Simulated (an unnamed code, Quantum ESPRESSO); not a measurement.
A Quantum ESPRESSO input for a self-consistent single point of ZnS (P6_3mc, 8 atoms in the cell) (DFT, PBE, plane waves, PSlibrary PAW (PBE) pseudopotentials):

```fortran
&CONTROL
  calculation = 'scf'
  prefix = 'scf'
  outdir = './work'
  pseudo_dir = './'
  tprnfor = .true.
  tstress = .true.
/
&SYSTEM
  ibrav = 0
  nat = 8
  ntyp = 2
  ecutwfc = 50
  ecutrho = 300
  occupations = 'fixed'
  nbnd = 40
/
&ELECTRONS
  conv_thr = 1.0d-9
  mixing_beta = 0.3
/
ATOMIC_SPECIES
Zn    65.3800  Zn.pbe-dn-kjpaw_psl.1.0.0.UPF
S     32.0600  S.pbe-n-kjpaw_psl.1.0.0.UPF
ATOMIC_POSITIONS {alat}
Zn    0.50000000    0.28867514    2.45174656
Zn    0.00000000    0.57735027    0.81709629
Zn    0.00000000    0.00000000    1.63465028
Zn    0.00000000    0.00000000    0.00000000
S     0.50000000    0.28867514    3.06572121
S     0.00000000    0.57735027    1.43107093
S     0.00000000    0.00000000    2.24712104
S     0.00000000    0.00000000    0.61247076
K_POINTS {automatic}
7 7 2  0 0 0
CELL_PARAMETERS {bohr}
   7.05250260     0.00000000     0.00000000
  -3.52625130     6.10764642     0.00000000
   0.00000000     0.00000000    23.05675065
```

Q: Write the same calculation as an input for the unnamed code.

A: One input that does it (others would too):

Unnamed-code input:
```yaml
crystal:
  lattice:
    - [3.732024, 0.000000, 0.000000]
    - [-1.866012, 3.232027, 0.000000]
    - [0.000000, 0.000000, 12.201107]
  atoms:
    - { symbol: Zn, position_ang: [1.866014, 1.077341, 9.149976] }
    - { symbol: Zn, position_ang: [-0.000002, 2.154686, 3.049423] }
    - { symbol: Zn, position_ang: [0.000000, 0.000000, 6.100554] }
    - { symbol: Zn, position_ang: [0.000000, 0.000000, 0.000000] }
    - { symbol: S, position_ang: [1.866014, 1.077341, 11.441344] }
    - { symbol: S, position_ang: [-0.000002, 2.154686, 5.340791] }
    - { symbol: S, position_ang: [0.000000, 0.000000, 8.386309] }
    - { symbol: S, position_ang: [0.000000, 0.000000, 2.285755] }
kpoints:
  mp_grid: { grid: [7, 7, 2] }
hamiltonian:
  xc: pbe
  pseudopotentials: { paw: { folder: ./paw }, kind: paw }
scf:
  occupations: { method: fixed }
output:
  forces: true
  eigenvalues: true
  stress: true
```

Basis settings and potentials, where a program has them, do not carry over. This input uses DFT, PBE, plane waves, PAW files.

The starting cell comes from a database of computed structures (which also holds hypothetical and non-ambient phases and stackings), without a prior relaxation at this level. Its lattice was rescaled by a random factor within 2.5 % of one. For this run, on top of that: lattice scaled by 0.98.
